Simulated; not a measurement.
Troubleshooting the program: a failed run on a (001) slab of MgF2 (cut from a parent of space group no. 136; 18 atoms in the cell). The aim is a self-consistent single point with DFT, revPBE, plane waves, PAW files made with PBE.

Cell that was meant: a = 4.5690 Å, b = 4.5690 Å, c = 21.6194 Å, α = 90.00°, β = 90.00°, γ = 90.00°.

Part of the input:

Input:
```yaml
  dipole_correction: true
scf:
  occupations: { method: gaussian, width: 0.2 eV }
  max_iter: 3
output:
  forces: true
  eigenvalues: true
```

The program printed (abridged):

```
SCF iter   1: F=—  HF=-21309.689701 eV  |F-HF|=—  |Δ(HF+E_count)|=         —  Δρ=8.77e-2  dr2=3.27e1  ethr=3.10e-3  p=-0.000 e·Å  D=-2.48e-10 V/Å  ΔV_dip=0.00 eV  dr2_dipole=3.55e-12  V_vac-E_F(+/−)=8.38/8.38 eV  ⟨swp⟩=10.8  Hψ=4051  notcnv=0
all-band conjugate gradients solve this SCF's bands
efield: sawtooth ramp at fractional position 0.9500 (placed from the atoms, in the widest stretch of the axis that holds none …
   [... lines left out ...]
SCF iter   2: F=—  HF=-21299.940977 eV  |F-HF|=—  |Δ(HF+E_count)|=    9.75e0  Δρ=3.63e-2  dr2=2.23e0  ethr=3.10e-3  p=-0.000 e·Å  D=-9.72e-8 V/Å  ΔV_dip=0.00 eV  dr2_dipole=9.82e-16  V_vac-E_F(+/−)=5.02/5.02 eV  ⟨swp⟩=13.5  Hψ=3749  notcnv=0
SCF iter   3: F=—  HF=-21299.701104 eV  |F-HF|=—  |Δ(HF+E_count)|=   2.40e-1  Δρ=1.32e-2  dr2=6.10e-1  ethr=1.55e-3  p=-0.000 e·Å  D=-1.16e-6 V/Å  ΔV_dip=0.00 eV  dr2_dipole=1.35e-11  V_vac-E_F(+/−)=4.72/4.72 eV  ⟨swp⟩=11.2  Hψ=2861  notcnv=0
Error: did not converge after 3 iterations: dr2 = 6.10e-1 (threshold 1.00e-7), under the density mixer `msr1`, which `scf.mixing.algorithm: auto` chose by the deck's other keys (type `scf.mixing.algorithm: msr1` to keep it); raise `scf.max_iter`, which need not help a stalled SCF, or adjust the mixing (`scf.mixing`) or, under a smearing, its width (`scf.occupations.width`, in either direction: another width is another result); this SCF holds its density and magnetisation to the symmetry operations that it keeps, and cannot end on a state that breaks one of them: if the state sought breaks one, re-run with `crystal.symmetry.detect: false`, without `crystal.symmetry.time_reversal: [...]
```

Q: What is wrong, and how is it fixed?

A: The fault is an iteration limit that is too low. The loop is cut before its threshold is met, so whatever is printed at the end is not self-consistent. To fix it, raise the limit, or leave it to the default. The run ended unconverged after 3 iterations.

The sound input it was made from differs as follows (other fixes are possible):
```diff
-  max_iter: 3
```

With that input, the run converged in 9 iterations: free energy E − TS (on the zero of these files) -21299.7930 eV; top of the valence band (on the code's own zero) -2.53 eV; gap on the k-point mesh 5.08 eV; largest force (vector length) 1.499 eV/Å (DFT, revPBE, plane waves, PAW files made with PBE).

On the sound input: the starting cell comes from a database of computed structures (which also holds hypothetical and non-ambient phases and stackings), without a prior relaxation at this level. The slab is cut from that crystal, and its faces are unrelaxed. Its lattice was rescaled in the plane by a random factor within 2.5 % of one. Spin polarisation is off, though cut faces can carry moments; a gap of a slab can lie between surface states. Forces in this geometry exceed 1 eV/Å.
